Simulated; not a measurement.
The reference is HfO2 (space group P2_1/c, No. 14; a = 5.161 Å, b = 5.212 Å, c = 5.352 Å, α = γ = 90.00°, β = 99.66°).

Structures relaxed with PBE (plane waves to 420 eV, PAW, no SOC).

Base:

Simulated powder pattern, Cu Kα1, λ = 1.54056 Å (kinematic, ideal powder, no thermal factors, no anomalous dispersion; the 8 strongest lines at most, above 2 %, up to 2θ = 90°):

```csv
2θ (°),I/Imax (%),hkl
28.03,100,(1 1 -1)
31.46,79,(111)
33.95,25,(002)
34.39,19,(020)
35.25,23,(200)
40.54,14,(2 1 -1)
49.10,18,(022)
50.07,22,(220)
```

After one change:

Simulated powder pattern, Cu Kα1, λ = 1.54056 Å (kinematic, ideal powder, no thermal factors, no anomalous dispersion; the 8 strongest lines at most, above 2 %, up to 2θ = 90°):

```
2θ (°)  I/Imax (%)
------  ----------
28.20          100
31.60           79
34.22           26
34.45           20
35.46           23
40.80           15
49.34           19
50.28           22
```

### Question
Which change produced these results?
(A) pressure −1 GPa
(B) pressure 75 GPa
(C) pressure 3 GPa
(D) pressure 100 GPa

### Answer
C, pressure 3 GPa. Its volume per atom is 11.64 Å³ against 11.83 Å³, and its space group is P2_1/c (No. 14).

Load acts through the strain it causes; cell and atoms are relaxed under it. Stability against distortions was not tested. No other phases were tried under pressure. Along this pressure series the structure jumps between pressure 30 GPa and pressure 50 GPa; cells beyond that are another form of it.

The program is an electronic-structure code.
